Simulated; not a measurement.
Start of a relaxation of Be 5H (hccch) (a stacking that need not occur in nature):

```
CELL_PARAMETERS angstrom
      2.23241     0.00000     0.00000
     -1.11620     1.93332     0.00000
      0.00000     0.00000     9.11376
ATOMIC_POSITIONS crystal
  Be 0.00000 0.00000 0.00000
  Be 0.66667 0.33333 0.20000
  Be 0.33333 0.66667 0.40000
  Be 0.00000 0.00000 0.60000
  Be 0.66667 0.33333 0.80000
```

Level of theory: PBE (plane waves to 420 eV, PAW). No spin–orbit coupling. Its k-point mesh 21×21×4, Fermi–Dirac width 0.05 eV.

Held fixed: nothing of the cell; free forces relaxed under 0.01 eV/Å.

Task: What does it relax into, and how much energy is released?

Result: The energy falls by 0.017 eV, and the end has space group P-3m1, which the start had and the run cannot lower.

```
CELL_PARAMETERS angstrom
      2.24785     0.00000     0.00000
     -1.12393     1.94670     0.00000
      0.00000     0.00000     9.00794
ATOMIC_POSITIONS crystal
  Be 0.00000 0.00000 0.99797
  Be 0.66667 0.33333 0.19716
  Be 0.33333 0.66667 0.40000
  Be 0.00000 0.00000 0.60284
  Be 0.66667 0.33333 0.80203
```
